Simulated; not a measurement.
Base system: Gd₂O₃ (space group P-3m1, No. 164; a = 3.7022 Å, c = 5.8348 Å; ferromagnetic; a cell from a computed database, its experimental status unchecked).

Calculations: Kohn–Sham DFT with the PBEsol functional, run with PAW and 420 eV plane waves, without spin-orbit coupling, earlier PAW set.

Base values:

```
Quantity                     Value
-------------------  -------------
Lattice parameter a        3.702 Å
Magnetic state       ferromagnetic
Gap character          direct at Γ
```

Modification: a hydrostatic pressure of 9 GPa.

Q: Predict the new mean gap deformation potential ΔEg/Δln V.

A: The mean gap deformation potential ΔEg/Δln V amounts to -1.8 eV.

Q: How does this affect the lattice parameter a?

A: The lattice parameter a decreases by 0.042 Å (3.702 Å → 3.660 Å).

Q: Estimate the effect on the magnetic state.

A: The magnetic state is still ferromagnetic.

Q: Estimate the effect on the gap character.

A: The gap character remains direct at Γ.

The magnetic state is the one reached from the starting moments; the real material's order can differ, and small cells can't hold many antiferromagnetic ones. The state of the 4f shell was not checked for lower solutions. Load acts through the strain it causes; cell and atoms are relaxed under it. Stability against distortions was not tested. No other phases were tried under pressure. A gap here joins edges of opposite spin (a spin-flip gap).
